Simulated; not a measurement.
**Step by step: energy of one form of HfO2 over another**

Subject: the energy of one form of HfO2 over another. The value is E(A) − E(B), in meV per atom.

A: HfO2 (Pbca), 24 atoms in the cell; this is a cell whose start was taken from, or built on, an entry of a structure database, and that this text hasn't matched to a measured one.
```
CELL_PARAMETERS angstrom
     -5.10506     0.00000     0.00000
      0.00000     0.00000    -5.26835
      0.00000   -10.09322     0.00000
ATOMIC_POSITIONS crystal
  Hf 0.24608 0.53558 0.88432
  Hf 0.75392 0.46442 0.11568
  Hf 0.25392 0.03558 0.11568
  Hf 0.74608 0.96442 0.88432
  Hf 0.74608 0.46442 0.61568
  Hf 0.25392 0.53558 0.38432
  Hf 0.75392 0.96442 0.38432
  Hf 0.24608 0.03558 0.61568
  O  0.00246 0.73853 0.52250
  O  0.99754 0.26147 0.47750
  O  0.49754 0.23853 0.47750
  O  0.50246 0.76147 0.52250
  O  0.50246 0.26147 0.97750
  O  0.49754 0.73853 0.02250
  O  0.99754 0.76147 0.02250
  O  0.00246 0.23853 0.97750
  O  0.37527 0.37285 0.71093
  O  0.62473 0.62715 0.28907
  O  0.12473 0.87285 0.28907
  O  0.87527 0.12715 0.71093
  O  0.87527 0.62715 0.78907
  O  0.12473 0.37285 0.21093
  O  0.62473 0.12715 0.21093
  O  0.37527 0.87285 0.78907
```

B: HfO2 (Pca2₁), 12 atoms in the cell.
```
HfO2
1.0
    0.00000     5.06906     0.00000
    0.00000     0.00000     5.10114
    5.29359     0.00000     0.00000
Hf O
4 8
Cartesian
  0.17258   1.34990   1.22430
  5.12101   3.71916   3.77487
  2.47422   1.34990   3.77487
  2.81937   3.71916   1.22430
  1.93434   0.34274   1.95452
  3.35925   4.72631   4.50509
  0.71245   0.34274   4.50509
  4.58114   4.72631   1.95452
  3.86024   2.34592   2.49875
  1.43335   2.72314   5.04932
  4.08014   2.34592   5.04932
  1.21345   2.72314   2.49875
```

Setting: static, neutral cells (PAW) whose structures rest at the PBE level. The program runs with its default PAW set. Other levels take these structures. The lattices are those relaxed with PBE, so at other levels the solids can be strained, which adds to the spread. Larger cells are relaxed from a start prepared with the learned potential CHGNet, on a coarser mesh till forces fall under 0.03 eV/Å, which some starts already meet. A dispersion term (D3(BJ), or D4 for r2SCAN) was computed beside these levels and is taken off wherever the name lacks it. The runs are scalar-relativistic, without spin-orbit coupling.

Total energies of the cells in eV, at zero smearing width. They compare only within one column; the weights balance every element.

```json
[
 {"cell": "A: HfO2 (Pbca)", "atoms": "24", "weight": "+1", "PBE": "-134892.88305", "PBE+D3(BJ)": "-134898.40810"},
 {"cell": "B: HfO2 (Pca2₁)", "atoms": "12", "weight": "−2", "PBE": "-67446.39882", "PBE+D3(BJ)": "-67449.13678"}
]
```

PBE: (-134892.88305) − 2 × (-67446.39882) = -0.085 eV; dividing by 24 atoms gives -4 meV/atom.

PBE+D3(BJ): (-134898.40810) − 2 × (-67449.13678) = -0.135 eV; dividing by 24 atoms gives -6 meV/atom.
